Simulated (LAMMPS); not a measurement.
Quenches with several potentials: a melt of C (diamond structure), cooled from 5500 K to 300 K at 5e+13 K/s, at a fixed density of 1.8 g/cm³.

Potentials compared:
- C.lcbop: classical MD, pair style lcbop, file C.lcbop (LAMMPS); Los and Fasolino, Phys Rev B 68, 024107 (2003)
- CH.airebo: classical MD, pair style airebo 3.0 1 1, file CH.airebo (LAMMPS); Stuart, Tutein and Harrison, J Chem Phys, 112, 6472-6486 (2000)
- CH.rebo: classical MD, pair style rebo, file CH.rebo (LAMMPS)
- MEAM SiC.meam: classical MD, pair style meam, file SiC.meam (LAMMPS)
- SiC.gw: classical MD, pair style gw, file SiC.gw (LAMMPS)
- SiCGe.tersoff-Si(D)-C: classical MD, pair style tersoff, file SiCGe.tersoff (SiCGe.tersoff-Si(D)-C) (LAMMPS); Tersoff, Phys Rev B, 39, 5566 (1989)
- SiC_Erhart-Albe.tersoff: classical MD, pair style tersoff, file SiC_Erhart-Albe.tersoff (LAMMPS); Erhart and Albe, Phys Rev B, 71, 035211 (2005)

```
potential                state                  density       coordination number                                                              most common C-C-C angle  energy above the crystal  rough cost (ms per atom and simulated ps)
-----------------------  -----  -----------------------  ------------------------  -----------------------------------------------------------------------------------  ------------------------  -----------------------------------------
MEAM SiC.meam            glass  1.80 g/cm³ (one sample)  4.85 (counted to 2.18 Å)  at the 3° bin centred on 106.5°, after smoothing over three bins (mean of all 103°)             1.167 eV/atom                                   10 to 30
C.lcbop                  glass  1.80 g/cm³ (one sample)  2.93 (counted to 1.98 Å)  at the 3° bin centred on 115.5°, after smoothing over three bins (mean of all 120°)             0.418 eV/atom                                   10 to 30
CH.airebo                glass  1.80 g/cm³ (one sample)  2.94 (counted to 1.98 Å)  at the 3° bin centred on 118.5°, after smoothing over three bins (mean of all 120°)             0.385 eV/atom                                  30 to 100
CH.rebo                  glass  1.80 g/cm³ (one sample)  3.06 (counted to 1.86 Å)  at the 3° bin centred on 115.5°, after smoothing over three bins (mean of all 118°)             0.399 eV/atom                                    3 to 10
SiC.gw                   glass  1.80 g/cm³ (one sample)  3.59 (counted to 2.30 Å)  at the 3° bin centred on 112.5°, after smoothing over three bins (mean of all 112°)                         -                                    3 to 10
SiCGe.tersoff-Si(D)-C    glass  1.80 g/cm³ (one sample)  2.98 (counted to 1.98 Å)  at the 3° bin centred on 118.5°, after smoothing over three bins (mean of all 119°)             0.433 eV/atom                                    3 to 10
SiC_Erhart-Albe.tersoff  glass  1.80 g/cm³ (one sample)  2.94 (counted to 1.98 Å)  at the 3° bin centred on 118.5°, after smoothing over three bins (mean of all 119°)             0.379 eV/atom                                     1 to 3
```

Each row is one quench, and the cells differ in size: 64 atoms for CH.airebo, 216 for MEAM SiC.meam, C.lcbop and CH.rebo, and 512 for the other three. Small differences between rows may therefore come from the sample or the cell size and not from the potential.

The energy above the crystal compares the glass, relaxed at the fixed density of 1.8 g/cm³ and so under tension, with diamond relaxed at zero pressure in the same potential.

Costs are rough: whole-run CPU time with set-up and analysis, from shared machines, in bands a factor of about three wide.

Caution: the potential MEAM SiC.meam is made for SiC, not for the elements.

Caution: at ambient pressure real C sublimes or decomposes before or as it melts, so this liquid is the model's.

Caution (rows C.lcbop; CH.airebo; SiCGe.tersoff-Si(D)-C; SiC_Erhart-Albe.tersoff): the crystal lost its order only once it was widened to this density.

Caution: the potential SiC.gw is made for SiC, not for the elements.
